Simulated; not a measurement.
Base system: AlN in the zinc blende structure (space group F-43m, No. 216; a = 4.4032 Å). Axes: x, y, z lie along the cube axes.

Level of theory: Kohn–Sham DFT with the PBE functional, run with PAW and 420 eV plane waves, no SOC.

Before the change:

| Property | Result |
|---|---|
| Pressure | 0.00 GPa |
| Volume per atom | 10.67 Å³ |
| Valley order | X along ⟨100⟩ 3.31 eV; Γ 3.98 eV |

The change: compressive biaxial strain of 0.50 % in the plane normal to [001], as in epitaxy on a mismatched substrate; the out-of-plane cell vector and the atoms relax.

Task: How does this affect the pressure?

Result: The pressure (mean of the normal stresses, compression positive) goes from zero to 0.93 GPa.

Task: What does the calculation give for the volume per atom after the change?

Result: The volume per atom falls by 0.05 Å³ (10.67 Å³ → 10.62 Å³).

Task: What happens to the valley order?

Result: The valley order (the lowest conduction-band minima on the path, energy above the VBM, named in the base's zone) becomes X along [010] 3.29 eV; X along [001] 3.33 eV; Γ 4.00 eV (base: X along ⟨100⟩ 3.31 eV; Γ 3.98 eV).

The levels and masses belong to the bands next to the band gap. No phonon test of stability was made. This is not the structure that AlN has at room temperature and ambient pressure.
